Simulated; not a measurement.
Start from BAs in the zinc blende structure (space group F-43m, No. 216; a = 4.809 Å). Axes: x, y, z lie along the cube axes.

Calculations: PBE/PAW, no spin-orbit coupling.

Strains are applied to the cell and any free atomic positions relax.

One change was made to it. Results:

| quantity | base | after |
|---|---|---|
| valence-band top at Γ (three highest levels, from the VBM) | 0.00, 0.00, 0.00 eV | 0.00, -0.04, -0.08 eV |
| band gap | 1.21 eV | 1.15 eV |

Problem. Which change produced these results?
(A) tensor shear ε_xy = +0.57 %
(B) tensor shear ε_xy = +1.14 %
(C) tensor shear ε_xy = +2.00 %
(D) tensor shear ε_xy = +1.43 %

Solution. A, tensor shear ε_xy = +0.57 %. For comparison, the band gap in the other runs: tensor shear ε_xy = +2.00 % gives 0.90 eV; tensor shear ε_xy = +1.14 % gives 1.07 eV; tensor shear ε_xy = +1.43 % gives 1.02 eV.

Whether these cells are dynamically stable was not tested.
